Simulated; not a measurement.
A structure of (SrSe)7/(PbSe)7 rock salt (110) superlattice on PbSe off equilibrium:

```
CELL_PARAMETERS angstrom
      4.39734     0.00000     0.00000
      0.00000     6.21457     0.00000
      0.00000     0.00000    31.16056
ATOMIC_POSITIONS crystal
  Sr 0.00000 0.00000 0.00000
  Se 0.00000 0.50000 0.00000
  Sr 0.50000 0.50000 0.07230
  Se 0.50000 0.00000 0.07230
  Sr 0.00000 0.00000 0.14460
  Se 0.00000 0.50000 0.14460
  Sr 0.50000 0.50000 0.21689
  Se 0.50000 0.00000 0.21689
  Sr 0.00000 0.00000 0.28919
  Se 0.00000 0.50000 0.28919
  Sr 0.50000 0.50000 0.36149
  Se 0.50000 0.00000 0.36149
  Sr 0.00000 0.00000 0.43379
  Se 0.00000 0.50000 0.43379
  Pb 0.50000 0.50000 0.50522
  Se 0.50000 0.00000 0.50522
  Pb 0.00000 0.00000 0.57577
  Se 0.00000 0.50000 0.57577
  Pb 0.50000 0.50000 0.64633
  Se 0.50000 0.00000 0.64633
  Pb 0.00000 0.00000 0.71689
  Se 0.00000 0.50000 0.71689
  Pb 0.50000 0.50000 0.78745
  Se 0.50000 0.00000 0.78745
  Pb 0.00000 0.00000 0.85801
  Se 0.00000 0.50000 0.85801
  Pb 0.50000 0.50000 0.92857
  Se 0.50000 0.00000 0.92857
```

All values below come from PBE (plane waves to 420 eV, PAW). No spin–orbit coupling. Its k-point mesh 7×5×1, Fermi–Dirac width 0.01 eV.

Q: What forces act on the atoms (eV/Å, in the order given), and what is the pressure?

A: 
```json
[
 {"atom": "Sr1", "Fx": "0.000", "Fy": "0.000", "Fz": "-0.038"},
 {"atom": "Se2", "Fx": "0.000", "Fy": "0.000", "Fz": "0.084"},
 {"atom": "Sr3", "Fx": "0.000", "Fy": "0.000", "Fz": "0.007"},
 {"atom": "Se4", "Fx": "0.000", "Fy": "0.000", "Fz": "0.016"},
 {"atom": "Sr5", "Fx": "0.000", "Fy": "0.000", "Fz": "-0.003"},
 {"atom": "Se6", "Fx": "0.000", "Fy": "0.000", "Fz": "-0.003"},
 {"atom": "Sr7", "Fx": "0.000", "Fy": "0.000", "Fz": "0.000"},
 {"atom": "Se8", "Fx": "0.000", "Fy": "0.000", "Fz": "0.000"},
 {"atom": "Sr9", "Fx": "0.000", "Fy": "0.000", "Fz": "0.003"},
 {"atom": "Se10", "Fx": "0.000", "Fy": "0.000", "Fz": "0.003"},
 {"atom": "Sr11", "Fx": "0.000", "Fy": "0.000", "Fz": "-0.007"},
 {"atom": "Se12", "Fx": "0.000", "Fy": "0.000", "Fz": "-0.016"},
 {"atom": "Sr13", "Fx": "0.000", "Fy": "0.000", "Fz": "0.038"},
 {"atom": "Se14", "Fx": "0.000", "Fy": "0.000", "Fz": "-0.084"},
 {"atom": "Pb15", "Fx": "0.000", "Fy": "0.000", "Fz": "0.017"},
 {"atom": "Se16", "Fx": "0.000", "Fy": "0.000", "Fz": "-0.079"},
 {"atom": "Pb17", "Fx": "0.000", "Fy": "0.000", "Fz": "0.052"},
 {"atom": "Se18", "Fx": "0.000", "Fy": "0.000", "Fz": "-0.006"},
 {"atom": "Pb19", "Fx": "0.000", "Fy": "0.000", "Fz": "0.014"},
 {"atom": "Se20", "Fx": "0.000", "Fy": "0.000", "Fz": "0.004"},
 {"atom": "Pb21", "Fx": "0.000", "Fy": "0.000", "Fz": "0.000"},
 {"atom": "Se22", "Fx": "0.000", "Fy": "0.000", "Fz": "0.000"},
 {"atom": "Pb23", "Fx": "0.000", "Fy": "0.000", "Fz": "-0.014"},
 {"atom": "Se24", "Fx": "0.000", "Fy": "0.000", "Fz": "-0.004"},
 {"atom": "Pb25", "Fx": "0.000", "Fy": "0.000", "Fz": "-0.052"},
 {"atom": "Se26", "Fx": "0.000", "Fy": "0.000", "Fz": "0.006"},
 {"atom": "Pb27", "Fx": "0.000", "Fy": "0.000", "Fz": "-0.017"},
 {"atom": "Se28", "Fx": "0.000", "Fy": "0.000", "Fz": "0.079"}
]
```

Pressure: 0.36 GPa.
